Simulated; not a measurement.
Starting geometry of a relaxation of a model of amorphous Si21C12N19 on fcc Cu (111), as a machine-learned potential (CHGNet) left it. It is a model cell: composition and starting density were chosen by hand.

```yaml
crystal:
  lattice:
    - [7.70039, 0.00000, 0.00000]
    - [0.00000, 8.89165, 0.00000]
    - [0.00000, 0.00000, 19.15520]
  atoms:
    - { symbol: Cu, position: [0.01423, 0.13822, 0.02117] }
    - { symbol: Cu, position: [0.17449, 0.38337, 0.01506] }
    - { symbol: Cu, position: [0.00252, 0.64749, 0.00717] }
    - { symbol: Cu, position: [0.18488, 0.88906, 0.02005] }
    - { symbol: Cu, position: [0.35024, 0.13983, 0.01398] }
    - { symbol: Cu, position: [0.51242, 0.38995, 0.01299] }
    - { symbol: Cu, position: [0.33362, 0.62820, 0.02142] }
    - { symbol: Cu, position: [0.51401, 0.89463, 0.03335] }
    - { symbol: Cu, position: [0.68657, 0.14491, 0.00753] }
    - { symbol: Cu, position: [0.84178, 0.39885, 0.01438] }
    - { symbol: Cu, position: [0.66292, 0.64631, 0.00010] }
    - { symbol: Cu, position: [0.83990, 0.88863, 0.03380] }
    - { symbol: Cu, position: [0.18269, 0.06898, 0.12662] }
    - { symbol: Cu, position: [0.00692, 0.32378, 0.12411] }
    - { symbol: Cu, position: [0.16621, 0.57364, 0.12236] }
    - { symbol: Cu, position: [0.01303, 0.82007, 0.13769] }
    - { symbol: Cu, position: [0.51286, 0.07833, 0.12828] }
    - { symbol: Cu, position: [0.34253, 0.32609, 0.12213] }
    - { symbol: Cu, position: [0.51400, 0.57546, 0.11970] }
    - { symbol: Cu, position: [0.34397, 0.81494, 0.13975] }
    - { symbol: Cu, position: [0.84081, 0.07421, 0.12910] }
    - { symbol: Cu, position: [0.67725, 0.32396, 0.12140] }
    - { symbol: Cu, position: [0.83910, 0.58305, 0.11558] }
    - { symbol: Cu, position: [0.67313, 0.82010, 0.14449] }
    - { symbol: Cu, position: [0.01188, 0.00510, 0.23679] }
    - { symbol: Cu, position: [0.17811, 0.25965, 0.23151] }
    - { symbol: Cu, position: [0.00893, 0.51168, 0.22923] }
    - { symbol: Cu, position: [0.17923, 0.75011, 0.24921] }
    - { symbol: Cu, position: [0.34744, 0.00508, 0.23818] }
    - { symbol: Cu, position: [0.50916, 0.26305, 0.23236] }
    - { symbol: Cu, position: [0.34201, 0.51277, 0.22818] }
    - { symbol: Cu, position: [0.51112, 0.74983, 0.26002] }
    - { symbol: Cu, position: [0.67463, 0.01083, 0.24201] }
    - { symbol: Cu, position: [0.83839, 0.25954, 0.23250] }
    - { symbol: Cu, position: [0.67672, 0.51439, 0.22483] }
    - { symbol: Cu, position: [0.84159, 0.75155, 0.25256] }
    - { symbol: Cu, position: [0.00865, 0.18850, 0.33589] }
    - { symbol: Cu, position: [0.18636, 0.44818, 0.34092] }
    - { symbol: Cu, position: [0.01455, 0.68775, 0.35963] }
    - { symbol: Cu, position: [0.18097, 0.93363, 0.34552] }
    - { symbol: Cu, position: [0.34068, 0.18545, 0.34057] }
    - { symbol: Cu, position: [0.51202, 0.45997, 0.33476] }
    - { symbol: Cu, position: [0.34085, 0.69377, 0.37337] }
    - { symbol: Cu, position: [0.51169, 0.94482, 0.35389] }
    - { symbol: Cu, position: [0.67039, 0.19901, 0.34557] }
    - { symbol: Cu, position: [0.83407, 0.45471, 0.33320] }
    - { symbol: Cu, position: [0.68850, 0.70278, 0.37509] }
    - { symbol: Cu, position: [0.84405, 0.94124, 0.34750] }
    - { symbol: Si, position: [0.91767, 0.04141, 0.55151] }
    - { symbol: Si, position: [0.81140, 0.14213, 0.89684] }
    - { symbol: Si, position: [0.48905, 0.29035, 0.43611] }
    - { symbol: Si, position: [0.38339, 0.53627, 0.46975] }
    - { symbol: Si, position: [0.11140, 0.94831, 0.81225] }
    - { symbol: Si, position: [0.64988, 0.55511, 0.72318] }
    - { symbol: Si, position: [0.21511, 0.38439, 0.75655] }
    - { symbol: Si, position: [0.93373, 0.64879, 0.76738] }
    - { symbol: Si, position: [0.64134, 0.75103, 0.85307] }
    - { symbol: Si, position: [0.12136, 0.40317, 0.55924] }
    - { symbol: Si, position: [0.18548, 0.72942, 0.57466] }
    - { symbol: Si, position: [0.41786, 0.15419, 0.85675] }
    - { symbol: Si, position: [0.12361, 0.39054, 0.89923] }
    - { symbol: Si, position: [0.83701, 0.39799, 0.80067] }
    - { symbol: Si, position: [0.98720, 0.40073, 0.42980] }
    - { symbol: Si, position: [0.69721, 0.14332, 0.74254] }
    - { symbol: Si, position: [0.14985, 0.66889, 0.89550] }
    - { symbol: Si, position: [0.41628, 0.77749, 0.93381] }
    - { symbol: Si, position: [0.77091, 0.88423, 0.67071] }
    - { symbol: Si, position: [0.46935, 0.88466, 0.76589] }
    - { symbol: Si, position: [0.88809, 0.82791, 0.92000] }
    - { symbol: C, position: [0.16760, 0.99055, 0.66183] }
    - { symbol: C, position: [0.99836, 0.18643, 0.43565] }
    - { symbol: C, position: [0.95135, 0.74364, 0.55870] }
    - { symbol: C, position: [0.71997, 0.65248, 0.47595] }
    - { symbol: C, position: [0.25040, 0.84006, 0.65124] }
    - { symbol: C, position: [0.06103, 0.01776, 0.72188] }
    - { symbol: C, position: [0.87815, 0.62554, 0.51919] }
    - { symbol: C, position: [0.42543, 0.60907, 0.69729] }
    - { symbol: C, position: [0.11519, 0.09823, 0.60627] }
    - { symbol: C, position: [0.62650, 0.20206, 0.50924] }
    - { symbol: C, position: [0.35496, 0.76281, 0.69989] }
    - { symbol: C, position: [0.72707, 0.57931, 0.81475] }
    - { symbol: N, position: [0.63904, 0.13608, 0.83405] }
    - { symbol: N, position: [0.91898, 0.30466, 0.87114] }
    - { symbol: N, position: [0.29373, 0.31912, 0.83636] }
    - { symbol: N, position: [0.26430, 0.55060, 0.55082] }
    - { symbol: N, position: [0.98638, 0.06559, 0.46833] }
    - { symbol: N, position: [0.32749, 0.99622, 0.81893] }
    - { symbol: N, position: [0.88862, 0.04205, 0.70997] }
    - { symbol: N, position: [0.33909, 0.48630, 0.70235] }
    - { symbol: N, position: [0.14850, 0.24166, 0.60600] }
    - { symbol: N, position: [0.58953, 0.99123, 0.70213] }
    - { symbol: N, position: [0.81143, 0.70223, 0.69418] }
    - { symbol: N, position: [0.57736, 0.61078, 0.50060] }
    - { symbol: N, position: [0.84309, 0.86780, 0.57916] }
    - { symbol: N, position: [0.96204, 0.99562, 0.87795] }
    - { symbol: N, position: [0.08408, 0.75361, 0.81272] }
    - { symbol: N, position: [0.71450, 0.33295, 0.72834] }
    - { symbol: N, position: [0.93554, 0.47324, 0.51722] }
    - { symbol: N, position: [0.72132, 0.14762, 0.55279] }
    - { symbol: N, position: [0.02151, 0.47184, 0.75870] }
```

Method: PBE, scalar-relativistic without spin-orbit coupling (plane waves to 420 eV, PAW). Sampling: a 2×2×1 Γ-centred mesh; Fermi-Dirac width 0.1 eV; no spin polarisation, though the count of electrons is odd. The cell may change along c alone.

Neighbours within Cu-Cu 2.90 Å, Cu-Si 2.67 Å, Cu-C 2.29 Å, Cu-N 2.44 Å, Si-Si 2.60 Å, Si-C 2.19 Å, Si-N 2.08 Å, C-C 1.78 Å, C-N 1.72 Å, N-N 1.70 Å count as bonded. Two cations that share two anions don't count as bonded, nor two that share one unless they lie closer than Cu-Cu 2.82 Å, Cu-Si 2.60 Å, Cu-C 2.23 Å, Si-Si 2.38 Å, Si-C 2.00 Å, C-C 1.63 Å.

Q: What does the relaxation do?

A: The energy falls by 62 meV/atom in 47 steps, and the largest force component goes from 2.06 to 0.018 eV/Å. Self-consistency was reached. The volume changes by -0.6 %, to 1304.0 Å³ (the energy change holds a step of up to some meV/atom where a fresh plane-wave basis is taken at the new cell). Stress components of up to 3.7 GPa stay. Mean coordination at one set of cut-offs (metal atoms count anions alone where O, N, F or Cl are present; crystal and film together): Si 4.10 to 4.33, C 3.00 to 3.25, N 2.74 to 2.79.

Q: Which 6 atoms move most, and how (Å, apart from the cell's own change and a common shift)?

A: 
| atom | dx | dy | dz |
|---|---|---|---|
| C71 | 0.00 | -1.64 | -0.53 |
| Si66 | 0.29 | -1.55 | -0.08 |
| Si63 | -1.15 | -0.34 | 0.56 |
| Si59 | 0.26 | -0.85 | 0.66 |
| Si58 | 0.72 | -0.48 | -0.56 |
| C73 | 0.28 | -0.87 | 0.45 |
